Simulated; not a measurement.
Output of an unnamed-code run (abridged):

```
WARN output.stress: scf.convergence.dr2_threshold = 1e-7 eV (the SCF's general default) is looser than the 1e-9 eV advised for a printed stress (1e-10 eV for …
WARN output.stress: scf.exx.energy_threshold = 1e-6 eV is looser than the 1e-7 eV advised for a stress under a hybrid functional (1e-8 eV for each atom of the …
WARN dft: RAYON_NUM_THREADS=1 ignored (pool sized by the plan → 1); use --threads N
Pseudopotentials: kind: paw
Pseudopotential: La, paw, valence charge 11
Pseudopotential: Al, paw, valence charge 3
Pseudopotential: O, paw, valence charge 6
Crystal: 10 atoms, lattice volume = 104.575 Å³
Basis set: ecut = 420.4159175005146 eV, 2085 PW (Γ), exchange–correlation on 72×72×72 points (8 copies of the dense FFT grid, shifted against one another)
Bands: 42, of which v1, the nominal top of the filled ones, is band 32 counted from 1 (31 counted from 0)
Symmetry: 12 space group operations
Space group: R-3c (ITA 167), of the structure as read, at distance tolerance 4.7e-5 Å
k-points: 13 of 64
PAW frozen core: La, regenerated for the run's functional, and the local potential with it
PAW frozen core: Al, regenerated for the run's functional, and the local potential with it
PAW frozen core: O, regenerated for the run's functional, and the local potential with it
Initial density: superposition of atomic densities (chi_scale 0.1, normalization cell, long waves kept (reshape's long-wave potential 0.00 eV rms))
Initial wavefunctions: pseudopotential atomic-orbital guess
Eigensolver: davidson
Functional: x = pbe(κ = 0.804, μ = 0.2195149727645171), c = pbe(β = 0.06672455060314922), warm-up for x = pbe(κ = 0.804, μ = 0.2195149727645171) + 0.25 (exact − pbe) at short range (hse, ω = 0.20786987370883472 Å⁻¹), c = pbe(β = [...]
   [... inner SCF lines left out ...]
SCF 1 stopped early in 4 iterations: F = -16997.900223 eV  dr2 = 8.41e-4
Functional: x = pbe(κ = 0.804, μ = 0.2195149727645171) + 0.25 (exact − pbe) at short range (hse, ω = 0.20786987370883472 Å⁻¹), c = pbe(β = 0.06672455060314922); HSE06 as pw.x's `hse` composes it (authors' and Libxc's form: `xc: wpbeh`)
Exchange kernel: α = 0.2500, screened, ω = 0.2079 Å⁻¹, Wigner–Seitz truncation, v(0) = 1045.3771 eV·Å³, q-mesh 4×4×4, nearest image of the exchange supercell L = 21.13 Å, pair-density grid 24×24×24, without the augmentation charges, whose exchange [...]
SCF 2 stopped early in 8 iterations: F = -17007.539549 eV  dr2 = 2.16e-6
hybrid outer 1: dexx = +4.348e-2 eV, tail = 1.89e-4 eV
Exchange kernel: α = 0.2500, screened, ω = 0.2079 Å⁻¹, Wigner–Seitz truncation, v(0) = 1045.3771 eV·Å³, q-mesh 4×4×4, nearest image of the exchange supercell L = 21.13 Å, pair-density grid 24×24×24, without the augmentation charges, whose exchange [...]
SCF 3 converged in 5 iterations: F = -17007.537149 eV  dr2 = 7.87e-10
hybrid outer 2: dexx = +3.102e-6 eV, tail = 3.15e-8 eV, Δε = 3.20e-3 eV (about 6.65e-5 eV left of the loop's levels), ΔF = 1.03e-2 eV/Å (tail 2.36e-3)
Exchange kernel: α = 0.2500, screened, ω = 0.2079 Å⁻¹, Wigner–Seitz truncation, v(0) = 1045.3771 eV·Å³, q-mesh 4×4×4, nearest image of the exchange supercell L = 21.13 Å, pair-density grid 24×24×24, without the augmentation charges, whose exchange [...]
SCF 4 converged in 2 iterations: F = -17007.537149 eV  dr2 = 1.34e-10
hybrid outer 3: dexx = +7.510e-10 eV, tail = 3.13e-10 eV, Δε = 5.70e-5 eV (about 8.05e-6 eV left of the loop's levels), ΔF = 1.30e-4 eV/Å (tail 9.33e-5)
hybrid SCF converged: 3 outer / 15 inner (+4 warm-up), last move |dexx| = 7.51e-10 eV, tail = 3.13e-10 eV
Stability not checked (fock_operator)
Free energy (F): -17007.537149 eV
Frozen-core exchange: fock
Harris-Foulkes:  -17007.537149 eV  (|F-HF|=1.82e-11)
Internal energy: -17007.537149 eV  (E = F + TS)
E sigma→0 (E₀):  -17007.537149 eV
Fermi energy:    13.594700 eV
--- Per-component energies (eV) ---
  E_band       = 76.090567
  E_kinetic    = 1471.191627
  E_local      = -1946.147336  (includes V_loc(G=0)·N_el)
  E_nonlocal   = 496.667482
  E_hartree    = 750.722637
  E_xc         = -649.645355
  E_vxc        = -733.203894  (∫ρ·V_xc dr)
  E_exx        = -172.225158  (= α·E_x^exact, valence–valence)
  E_paw        = -12744.145001  (= ΣΔE_a)
  E_vpaw       = -369.416889  (= ΣTr[D̂ρ^β])
  E_aug_tail   = 0.004704  (compensation charges beyond the density's cutoff)
  E_ewald      = -4213.373091
  E_core_change = -0.587651  (= ΣΔE_core)
  E_smearing   = -0.000000  (= −TS)
  E_closure    = -0.000008  (closes the sum)
  Σ components = -17007.537149   (vs F -17007.537149, Δ=-3.64e-12)
--- Forces (eV/Å), atoms counted from 1 ---
  atom   1  La    -0.00000000     0.00000000    -0.00000000
  atom   2  La     0.00000000     0.00000000     0.00000000
  atom   3  Al     0.00000000    -0.00000000     0.00000000
  atom   4  Al     0.00000000    -0.00000000     0.00000000
  atom   5  O     -0.01561412    -0.02704444    -0.00000000
  atom   6  O      0.01561412     0.02704444     0.00000000
  atom   7  O      0.03122823     0.00000000     0.00000000
  atom   8  O     -0.03122823    -0.00000000     0.00000000
  atom   9  O     -0.01561412     0.02704444     0.00000000
  atom  10  O      0.01561412    -0.02704444    -0.00000000
  max |Σ_I F_I| component: 6.94e-18 eV/Å
--- Stress (GPa, compression-positive) ---
        7.848436       0.000000       0.000000
        0.000000       7.848436       0.000000
        0.000000       0.000000       7.496698
  P = ⅓ Tr σ = 7.7312 GPa (77.312 kbar)
  The stress holds the Pulay correction. Without it, at fixed plane waves, as pw.x and ABINIT print it: P = 7.4723 GPa
--- Band table (eV; the first three rows and the last of 13) ---
  k-point 0: bands = ["-21.1238", "-20.7844", "-8.9624", "-7.6898", "-7.6898", "-7.5929", "-7.0006", "-7.0006", "-4.3524", "-4.1536", "-4.1536", "-3.5850", "-3.5445", "-3.5445", "2.7006", "6.1145", "6.1145", "6.1707", "8.4228", "8.4269", "8.4269", [...]
  k-point 1: bands = ["-21.0671", "-20.8270", "-9.0666", "-8.2874", "-7.6621", "-7.6215", "-7.1626", "-7.1372", "-4.0496", "-3.9712", "-3.4472", "-3.3738", "-3.3673", "-3.0854", "3.2692", "5.3371", "6.4289", "6.4825", "7.6063", "8.2190", "8.2459", [...]
  k-point 2: bands = ["-20.9400", "-20.9400", "-8.9503", "-8.9503", "-7.5885", "-7.5885", "-7.3645", "-7.3645", "-3.6680", "-3.6680", "-3.2910", "-3.2910", "-2.6873", "-2.6873", "4.2608", "4.2608", "7.2273", "7.2273", "7.4104", "7.4104", "7.6316", [...]
  k-point 12: bands = ["-20.9399", "-20.9399", "-8.8843", "-8.8843", "-7.5399", "-7.5399", "-7.5399", "-7.5399", "-3.4267", "-3.4267", "-3.4267", "-3.4267", "-2.7349", "-2.7349", "4.3244", "4.3244", "7.3995", "7.3995", "7.3995", "7.3995", "7.5871", [...]
```

The structure:

```xyz
10
Lattice="2.6471 1.5283 4.3083 -2.6471 1.5283 4.3083 0.0000 -3.0566 4.3083" Properties=species:S:1:pos:R:3 pbc="T T T"
La     0.0000     0.0000     3.2312
La     0.0000     0.0000     9.6936
Al     0.0000     0.0000     0.0000
Al     0.0000     0.0000     6.4624
O      1.4075    -0.6187     7.5395
O     -1.4075     0.6187     5.3853
O     -0.1680     1.5283     7.5395
O      0.1680    -1.5283     5.3853
O     -1.2395    -0.9096     7.5395
O      1.2395     0.9096     5.3853
```

Problem. Reconstruct the input of this run.

Solution. Other spellings and defaults could give the same log, and not every line can be read from it. The input that was run (DFT, HSE06, plane waves, PAW files made with PBE):

Unnamed-code input:
```yaml
# LaAlO3
crystal:
  lattice:
    - [2.647073, 1.528288, 4.308276]
    - [-2.647073, 1.528288, 4.308276]
    - [0.000000, -3.056577, 4.308276]
  atoms:
    - { symbol: La, position: [0.250000, 0.250000, 0.250000] }
    - { symbol: La, position: [0.750000, 0.750000, 0.750000] }
    - { symbol: Al, position: [0.000000, 0.000000, 0.000000] }
    - { symbol: Al, position: [0.500000, 0.500000, 0.500000] }
    - { symbol: O, position: [0.781730, 0.250000, 0.718270] }
    - { symbol: O, position: [0.218270, 0.750000, 0.281730] }
    - { symbol: O, position: [0.718270, 0.781730, 0.250000] }
    - { symbol: O, position: [0.281730, 0.218270, 0.750000] }
    - { symbol: O, position: [0.250000, 0.718270, 0.781730] }
    - { symbol: O, position: [0.750000, 0.281730, 0.218270] }
basis:
  ecutwfc: 30.9 Ry
kpoints:
  mp_grid:
    grid: [4, 4, 4]
hamiltonian:
  xc: hse06
  pseudopotentials:
    paw: { folder: ./paw }
    kind: paw
scf:
  occupations:
    method: fermi_dirac
    width: 0.0037 Ry
output:
  forces: true
  eigenvalues: true
  stress: true
```

The starting cell comes from a database of computed structures (which also holds hypothetical and non-ambient phases and stackings), without a prior relaxation at this level. Its lattice was rescaled by a random factor within 2.5 % of one. With a pressure of about 8 GPa the cell is away from its equilibrium volume at this level. The unnamed code's pressure includes its estimate of the finite-basis (Pulay) stress.

The unnamed code is an electronic-structure program.
